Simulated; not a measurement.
A computed series for Cu3N: response to strain

Base system: Cu₃N (space group Pm-3m, No. 221; a = 3.765 Å). Axes: x, y, z lie along the cube axes.

Strains are applied to the cell and any free atomic positions relax.

Computed with PBEsol, no spin-orbit coupling.

Candidates:
(a) uniaxial strain ε_zz = −1.80 %
(b) uniaxial strain ε_zz = −2.40 %
(c) uniaxial strain ε_zz = −1.20 %
(d) uniaxial strain ε_zz = −3.00 %

Notes on the quantities. energy relative to the base: free energy F.

Q: Order them by energy relative to the base, highest first.

A: (d) uniaxial strain ε_zz = −3.00 % (+12 meV/atom), (b) uniaxial strain ε_zz = −2.40 % (+7.3 meV/atom), (a) uniaxial strain ε_zz = −1.80 % (+4.1 meV/atom), (c) uniaxial strain ε_zz = −1.20 % (+1.8 meV/atom)

No phonon test of stability was made. All final runs are without spin polarisation.
